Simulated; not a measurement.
Starting geometry of a relaxation of a model of amorphous B50C10H20, as a machine-learned potential (CHGNet) and a short ab initio anneal left it, thermal displacements included (the thermostat lags, so the frame can be far hotter than the set 300 K). It is a model cell: composition and starting density were chosen by hand, and all elements were melted together.

```
CELL_PARAMETERS angstrom
      8.37268     0.00000     0.00000
      0.00000     8.37268     0.00000
      0.00000     0.00000     8.37268
ATOMIC_POSITIONS crystal
  B  0.75573 0.02254 0.45562
  B  0.55218 0.36776 0.39536
  B  0.99915 0.49124 0.63634
  B  0.75948 0.32131 0.67404
  B  0.15540 0.79392 0.46037
  B  0.42272 0.53747 0.61757
  B  0.42977 0.49845 0.01814
  B  0.22855 0.28630 0.73502
  B  0.78340 0.68653 0.71755
  B  0.95620 0.91217 0.42637
  B  0.42798 0.58796 0.83292
  B  0.42639 0.46272 0.26610
  B  0.03004 0.22625 0.01469
  B  0.84522 0.47378 0.90706
  B  0.87904 0.73424 0.18938
  B  0.21734 0.26488 0.96489
  B  0.76074 0.56601 0.25922
  B  0.29906 0.67011 0.53393
  B  0.38695 0.21235 0.63072
  B  0.52504 0.70096 0.48773
  B  0.52308 0.76215 0.06817
  B  0.75020 0.98294 0.68185
  B  0.23552 0.96355 0.96688
  B  0.57120 0.92545 0.52492
  B  0.17358 0.12298 0.09086
  B  0.02543 0.79239 0.28421
  B  0.90207 0.97373 0.23848
  B  0.55783 0.59017 0.16348
  B  0.38643 0.86896 0.44178
  B  0.20746 0.78964 0.64370
  B  0.08354 0.46762 0.94425
  B  0.90027 0.66319 0.37523
  B  0.58724 0.67051 0.69202
  B  0.26100 0.61249 0.73161
  B  0.73847 0.64789 0.04947
  B  0.54814 0.41348 0.88363
  B  0.50499 0.77241 0.87502
  B  0.23352 0.98021 0.74277
  B  0.68576 0.42282 0.04387
  B  0.53898 0.92259 0.74292
  B  0.38823 0.27040 0.85818
  B  0.37377 0.12728 0.03641
  B  0.73342 0.24376 0.40654
  B  0.14319 0.57921 0.37003
  B  0.03138 0.87034 0.61525
  B  0.39338 0.01302 0.59561
  B  0.61083 0.09268 0.85420
  B  0.41188 0.03225 0.86921
  B  0.21811 0.48912 0.07648
  B  0.01668 0.14143 0.22087
  C  0.84353 0.49593 0.73083
  C  0.88617 0.83919 0.73653
  C  0.19239 0.13066 0.65147
  C  0.43299 0.36492 0.53562
  C  0.99381 0.53207 0.45877
  C  0.13942 0.45842 0.76339
  C  0.24191 0.47413 0.26505
  C  0.60318 0.26275 0.79102
  C  0.79561 0.17439 0.56657
  C  0.58489 0.54845 0.34457
  H  0.24328 0.82945 0.98223
  H  0.46637 0.30711 0.28112
  H  0.81448 0.66299 0.94464
  H  0.66864 0.06869 0.98356
  H  0.81398 0.42957 0.23298
  H  0.50175 0.10839 0.11736
  H  0.65346 0.19830 0.27596
  H  0.98543 0.39630 0.45053
  H  0.98710 0.28388 0.18487
  H  0.66006 0.28630 0.10388
  H  0.93933 0.16426 0.53280
  H  0.09871 0.17204 0.32451
  H  0.38294 0.89987 0.29573
  H  0.54417 0.86104 0.18106
  H  0.13757 0.13946 0.53066
  H  0.18753 0.35623 0.27618
  H  0.92711 0.82754 0.86119
  H  0.79463 0.91920 0.13902
  H  0.91267 0.16067 0.94294
  H  0.84284 0.26573 0.31550
```

Method: PBE-D3(BJ), scalar-relativistic without spin-orbit coupling (plane waves to 420 eV, PAW). Sampling: one k-point at (1/4, 1/4, 1/4); Fermi-Dirac width 0.05 eV; no spin polarisation. The cell may change its volume, not its shape.

Neighbours within B-B 2.08 Å, B-C 1.96 Å, B-H 1.42 Å, C-C 1.82 Å, C-H 1.32 Å, H-H 0.90 Å count as bonded.

**Question.** What does the relaxation do?

**Answer.** The energy falls by 220 meV/atom in 48 steps, and the largest force component goes from 4.89 to 0.017 eV/Å. The run converged. The volume changes by -3.9 %, to 563.9 Å³ (the energy change holds a step of up to some meV/atom where a fresh plane-wave basis is taken at the new cell). Stress components of up to 3.4 GPa stay. Mean coordination at one set of cut-offs (metal atoms count anions alone where O, N, F or Cl are present): B 5.04 to 5.48, C 4.10 to 4.40, H 1.05 to 1.30.

**Question.** How do the atoms move (Å, apart from the cell's own change and a common shift)?

**Answer.** 
| atom | dx | dy | dz |
|---|---|---|---|
| H63 | 1.29 | -1.08 | 0.49 |
| H67 | 0.16 | -0.97 | 0.74 |
| H72 | 0.24 | -0.50 | -1.07 |
| H71 | -0.26 | 0.29 | 0.84 |
| B7 | -0.35 | 0.84 | -0.09 |
| B5 | 0.53 | -0.04 | -0.72 |
| B4 | -0.86 | 0.05 | 0.02 |
| B36 | -0.56 | 0.16 | 0.54 |
| B37 | 0.77 | -0.06 | -0.17 |
| B12 | 0.04 | -0.44 | 0.65 |
| H79 | -0.09 | 0.52 | -0.58 |
| B50 | -0.32 | -0.23 | -0.67 |
| H69 | -0.50 | -0.15 | -0.54 |
| H77 | 0.08 | 0.72 | 0.14 |
| B9 | 0.12 | 0.16 | 0.69 |
| H66 | -0.64 | 0.08 | 0.11 |
| C58 | -0.09 | 0.28 | 0.57 |
| B25 | -0.27 | -0.17 | -0.48 |
| H78 | -0.19 | -0.20 | 0.50 |
| B30 | 0.27 | 0.35 | -0.32 |
| C53 | -0.27 | 0.36 | -0.12 |
| C54 | 0.40 | -0.14 | 0.20 |
| H75 | -0.28 | 0.36 | -0.11 |
| B2 | 0.41 | -0.21 | 0.01 |
| B14 | -0.24 | 0.39 | 0.04 |
| B8 | -0.34 | 0.28 | 0.10 |
| B33 | 0.31 | -0.33 | -0.03 |
| C51 | -0.41 | 0.17 | -0.10 |
| H80 | 0.30 | -0.23 | 0.23 |
| H70 | 0.39 | 0.17 | 0.11 |
| B35 | 0.01 | 0.35 | -0.26 |
| H74 | -0.25 | -0.03 | -0.34 |
| B13 | -0.26 | 0.10 | -0.32 |
| B38 | -0.34 | 0.17 | -0.18 |
| B24 | 0.14 | -0.29 | 0.26 |
| B48 | -0.08 | 0.17 | -0.37 |
| H65 | 0.25 | 0.30 | -0.14 |
| C56 | -0.13 | 0.37 | -0.10 |
| B49 | 0.36 | -0.18 | 0.07 |
| B28 | 0.14 | -0.24 | -0.29 |
| H68 | -0.25 | 0.14 | -0.26 |
| C57 | 0.11 | -0.35 | 0.09 |
| C52 | 0.04 | 0.33 | 0.18 |
| B23 | 0.02 | -0.02 | -0.37 |
| H73 | -0.25 | -0.24 | 0.12 |
| B3 | -0.25 | 0.27 | 0.05 |
| C59 | -0.12 | 0.01 | 0.35 |
| H76 | 0.00 | -0.32 | 0.18 |
| H62 | 0.31 | -0.20 | 0.00 |
| B46 | 0.09 | -0.28 | 0.21 |
| B39 | -0.05 | -0.21 | -0.29 |
| B42 | -0.26 | -0.08 | -0.20 |
| B10 | -0.25 | -0.18 | 0.13 |
| B40 | 0.18 | 0.14 | 0.21 |
| B43 | 0.19 | -0.23 | 0.08 |
| B11 | 0.21 | 0.13 | -0.16 |
| B29 | 0.14 | -0.19 | 0.15 |
| B47 | 0.06 | 0.10 | 0.25 |
| B15 | -0.15 | 0.19 | -0.11 |
| B17 | 0.09 | 0.01 | 0.24 |
| B20 | 0.10 | -0.23 | -0.03 |
| B22 | -0.02 | 0.18 | 0.18 |
| B44 | 0.20 | -0.12 | 0.08 |
| B19 | -0.21 | -0.07 | 0.09 |
| B18 | 0.11 | -0.07 | -0.20 |
| H64 | 0.07 | -0.11 | 0.20 |
| B21 | 0.12 | -0.16 | -0.12 |
| B32 | 0.03 | 0.22 | 0.05 |
| B16 | -0.08 | 0.21 | 0.03 |
| B34 | 0.07 | 0.08 | -0.19 |
| B1 | 0.00 | -0.11 | 0.18 |
| B45 | -0.08 | 0.18 | 0.02 |
| B26 | 0.11 | 0.15 | -0.03 |
| B6 | 0.16 | -0.06 | -0.01 |
| B27 | 0.06 | -0.13 | -0.01 |
| H61 | 0.01 | -0.05 | -0.13 |
| B41 | -0.07 | -0.09 | -0.07 |
| B31 | 0.10 | 0.02 | -0.05 |
| C60 | 0.00 | -0.02 | -0.11 |
| C55 | 0.03 | 0.02 | -0.01 |
